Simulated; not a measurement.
AlAs (F-43m), PBEsol with spin-orbit coupling, rigid bands run with an electronic-structure code: band gap 1.25 eV, N_c = 1.73e19 cm⁻³ and N_v = 2.45e19 cm⁻³ at 300 K, conductivity masses of 0.327 mₑ (electrons) and 0.591 mₑ (holes). Take k_BT = 0.02585 eV.

### Question
A film of it is 5 nm thick. Estimate the confinement energies in an infinite well.

### Answer
ħ²π²/(2m t²) = 0.376 eV·nm²/(m/mₑ × t²) gives 46.0 meV for electrons and 25.5 meV for holes, so the gap would widen to about 1.32 eV. Finite barriers and nonparabolic bands lower this, and with several valleys or bands the heaviest mass along the normal sets the lowest level, not this average.

### Question
What thermal injection velocity √(2k_BT/πm) limits a ballistic channel?

### Answer
9.41e6 cm/s for electrons and 7.00e6 cm/s for holes, a ratio of √(m_h/m_e) = 1.34, for dilute carriers.

### Question
Find the intrinsic carrier density and the intrinsic Fermi level.

### Answer
n_i = √(N_c N_v) exp(−E_g/2k_BT) = 2.06e19 × exp(−24.18) = 6.5e8 cm⁻³. The level lies (k_BT/2) ln(N_v/N_c) = 4 meV from mid-gap (positive towards the conduction band). Each 0.1 eV added to the gap lowers n_i by a factor of 6.9.

Rigid, parabolic bands with the computed gap; masses take one relaxation time for all states.
